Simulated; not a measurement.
An input (PBE (PAW, no spin-orbit coupling), earlier PAW set):

Input:
```yaml
crystal:
  lattice:
    - [6.2279890988, -1.5416400195, -0.0123331202]
    - [6.2279890988, 1.5416400195, 0.0123331202]
    - [-1.3917053739, 0.0456811099, 5.7101387382]
  atoms:
    - { symbol: Ga, position: [0.0898999742, 0.0898999742, 0.7947244335] }
    - { symbol: Ga, position: [0.9101000258, 0.9101000258, 0.2052755665] }
    - { symbol: Ga, position: [0.6584910149, 0.6584910149, 0.3141823184] }
    - { symbol: Ga, position: [0.3415089851, 0.3415089851, 0.6858176816] }
    - { symbol: O, position: [0.1634808669, 0.1634808669, 0.1091532385] }
    - { symbol: O, position: [0.8365191331, 0.8365191331, 0.8908467615] }
    - { symbol: O, position: [0.173695385, 0.173695385, 0.564337826] }
    - { symbol: O, position: [0.826304615, 0.826304615, 0.435662174] }
    - { symbol: O, position: [0.4960052457, 0.4960052457, 0.2566979589] }
    - { symbol: O, position: [0.5039947543, 0.5039947543, 0.7433020411] }
basis: { ecutwfc: 420, ecutrho_ratio: 4, xc_grid: 2, fft_grid_basis: typed }
kpoints: { mp_grid: { grid: [11, 11, 6] } }
hamiltonian:
  xc: pbe
  dispersion: none
  pseudopotentials: { paw: { folder: ./paw }, kind: paw }
scf: { occupations: { method: fermi_dirac, width: 0.05 }, convergence: { dr2_threshold: 0.000000001 } }
relax: { f_tol: 0.005, max_steps: 50 }
output: { forces: true, stress: true }
checkpoint: { write: state.ck, write_every: 1000 }
```

Which symmetry and how many k-points will the program report, and about how many plane waves at Γ?

Space group P-1 (ITA 2) with 2 operations, k-points 364 of 726, and 2127 plane waves at Γ.

The cells carry an imposed strain or load. Whether these cells are dynamically stable was not tested. The cell was made from Ga₂O₃ (space group C2/m, No. 12) by this change: tensor shear ε_yz = +0.80 %.
